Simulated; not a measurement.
# A computed series for AlAs: thickness series

The reference is AlAs in the wurtzite structure (space group P6_3mc, No. 186; a = 4.0412 Å, c = 6.6434 Å; a model cell, its experimental status unchecked). Axes: x lies along a and z along c of the hexagonal cell.

Free-standing slabs (4 atom(s) a layer) normal to the y axis with 15 Å of vacuum; in-plane cell held at bulk.

All numbers come from PBE/PAW, no SOC, earlier PAW set.

Notes on the quantities. layer's space group: with vacuum.

| case | change of the spacing d23 from its bulk value of 2.333 Å | band gap | shortest interatomic distance | layer's space group |
|---|---|---|---|---|
| base | – | 1.70 eV | 4.682 bohr | – |
| 1 layer | – | 2.40 eV | 4.570 bohr | Pmn2_1 (No. 31) |
| 2 layers | +4.1 % | 1.63 eV | 4.500 bohr | Pmc2_1 (No. 26) |
| 3 layers | +2.3 % | 1.57 eV | 4.484 bohr | Pmn2_1 (No. 31) |
| 4 layers | +2.1 % | 1.49 eV | 4.483 bohr | Pmc2_1 (No. 26) |

Semilocal Kohn–Sham gaps tend to fall short of experiment. No phonon test of stability was made. This is not the structure that AlAs has at room temperature and ambient pressure.
